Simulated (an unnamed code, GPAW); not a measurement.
An unnamed-code input for a self-consistent single point of ZrSnTe (P1, 6 atoms in the cell) (DFT, PBEsol, plane waves, PAW files made with PBE):

Unnamed-code input:
```yaml
# ZrSnTe
crystal:
  lattice:
    - [4.09585100, 0.00000000, 0.00000000]
    - [0.00000000, 4.09585100, 0.00000000]
    - [0.00000000, 0.00000000, 8.78320400]
  atoms:
    - { symbol: Zr, position_ang: [2.07366792, 0.01534306, 2.35404799] }
    - { symbol: Zr, position_ang: [0.00247389, 2.06131893, 6.39924042] }
    - { symbol: Sn, position_ang: [0.04543528, 0.05171421, 0.03185668] }
    - { symbol: Sn, position_ang: [1.99005522, 1.99051396, 0.00832648] }
    - { symbol: Te, position_ang: [2.03922182, -0.02715959, 5.44032534] }
    - { symbol: Te, position_ang: [-0.00707353, 2.05204183, 3.33261109] }
basis:
  ecutwfc: 420.0
kpoints:
  mp_grid:
    grid: [5, 5, 3]
hamiltonian:
  xc: pbesol
  pseudopotentials:
    paw: { folder: ./paw }
    kind: paw
scf:
  occupations:
    method: gaussian
    width: 0.136
output:
  forces: true
  eigenvalues: true
  stress: true
```

Question: Write the same calculation as an input for GPAW.

Answer: One input that does it (others would too):

```python
from ase import Atoms
from ase.units import GPa
from gpaw import GPAW, PW

atoms = Atoms(['Zr', 'Zr', 'Sn', 'Sn', 'Te', 'Te'],
              cell=[[4.095851, 0.000000, 0.000000],
                    [0.000000, 4.095851, 0.000000],
                    [0.000000, 0.000000, 8.783204]],
              scaled_positions=[[0.506285, 0.003746, 0.268017],
                                [0.000604, 0.503270, 0.728577],
                                [0.011093, 0.012626, 0.003627],
                                [0.485871, 0.485983, 0.000948],
                                [0.497875, -0.006631, 0.619401],
                                [-0.001727, 0.501005, 0.379430]],
              pbc=True)

calc = GPAW(mode=PW(600),
            xc='PBEsol',
            kpts=(5, 5, 3),
            occupations={'name': 'methfessel-paxton', 'width': 0.136, 'order': 0},
            nbands=-12,
            symmetry={'symmorphic': False, 'tolerance': 0.0005},
            maxiter=150)

atoms.calc = calc

energy = atoms.get_potential_energy()
print('Energy (eV):', round(energy, 6))
forces = atoms.get_forces()
print('Forces (eV/Ang):')
print(forces.round(5))
stress = atoms.get_stress()
print('Stress (GPa, Voigt):', (stress / GPa).round(4))
```

Basis, cutoffs, solver keys and any potentials are the target program's own. This input uses DFT PBEsol, plane waves, GPAW PAW datasets PBEsol (made by gpaw-setup).

The starting cell comes from a database of computed structures (which also holds hypothetical and non-ambient phases and stackings), without a prior relaxation at this level. Its lattice was rescaled by a random factor within 2.5 % of one. For this run, on top of that: atoms moved at random.
